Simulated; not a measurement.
Consider CdS in the zinc blende structure (space group F-43m, No. 216; a = 5.825 Å). Axes: x, y, z lie along the cube axes.

One thing is altered: compressive biaxial strain of 1.57 % in the plane normal to [001], as in epitaxy on a mismatched substrate; the out-of-plane cell vector and the atoms relax.

Levels (PAW, earlier PAW set): PBEsol (420 eV, no SOC); HSE06+SOC (420 eV, with spin-orbit coupling).

The geometry is relaxed with PBEsol.

| Item | Value |
|---|---|
| PBEsol valence-band top at Γ | 0.00, 0.00, -0.13 eV |
| PBEsol lowest conduction level above the VBM at special points | Γ 0.98 eV; N 2.85 eV; X 3.29 eV |

Question: What does HSE06+SOC give at this geometry for the valence-band top at Γ and lowest conduction level above the VBM at special points?

Answer: The valence-band top at Γ (three highest Kramers pairs, from the VBM) changes from 0.00, 0.00, -0.13 eV to 0.00, -0.03, -0.16 eV; the lowest conduction level above the VBM at special points becomes Γ 2.13 eV; N 4.05 eV; X 4.32 eV (PBEsol: Γ 0.98 eV; N 2.85 eV; X 3.29 eV).

Single points use the geometry relaxed with PBEsol. The spin-orbit shifts are approximate. The levels and masses belong to the bands next to the band gap. No phonon test of stability was made. k-point labels follow each cell's own Brillouin zone.
